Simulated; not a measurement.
```xyz
2
Lattice="2.8621 0.0000 0.0000 0.0000 2.8621 0.0000 1.4311 -1.4311 2.0428" Properties=species:S:1:pos:R:3 pbc="T T T"
Li     0.0000     0.0000     0.0000
F      1.4311     1.4311     0.0000
```

No spin polarisation.

Level of theory: PBE (plane waves to 420 eV, PAW, no spin-orbit coupling). Γ-centred 14×14×14 mesh, Fermi–Dirac width 0.05 eV.

Q: Predict the electron mass, band gap and valence-band top at Γ.

A: The electron mass comes out as 0.87 mₑ (at Γ). The band gap is 8.86 eV and the valence-band top at Γ (three highest levels, from the VBM) is 0.00, -0.02, -0.02 eV.

The cells carry an imposed strain or load. Effective masses come from finite differences of ±0.01 Å⁻¹. No phonon test of stability was made. The cell was made from LiF in the rock salt structure (space group Fm-3m, No. 225) by this change: biaxial strain −0.50 %, plane normal [001], relaxed out of plane.

The program is a first-principles code.
